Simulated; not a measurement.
## Nb: biaxial strain −1.00 %, plane normal [001], relaxed out of plane

The reference is Nb in the bcc (W type) structure (space group Im-3m, No. 229; a = 3.311 Å; relaxed with 0.1 eV smearing). Axes: x, y, z lie along the cube axes.

It is then changed as follows: compressive biaxial strain of 1.00 % in the plane normal to [001], as in epitaxy on a mismatched substrate; the out-of-plane cell vector and the atoms relax.

Method: PBE, PAW, cutoff 420 eV, no spin-orbit coupling. k-mesh 28×28×28 (Γ-centred); smearing 0.1 eV (Fermi–Dirac).

- Volume per atom: 17.99 Å³ (base 18.16 Å³)
- Shortest interatomic distance: 2.859 Å (base 2.868 Å)
- Energy relative to the base (free energy F): +2.7 meV/atom
- Pressure (mean of the normal stresses, compression positive): 1.6 GPa (base 0.0 GPa)
- Band gap: zero (base zero)
- Out-of-plane strain: +1.08 %
- Ratio −ε⊥/ε∥: 1.08
- Mean in-plane stress (compression positive): +2.5 GPa

No phonon test of stability was made. All final runs are without spin polarisation.
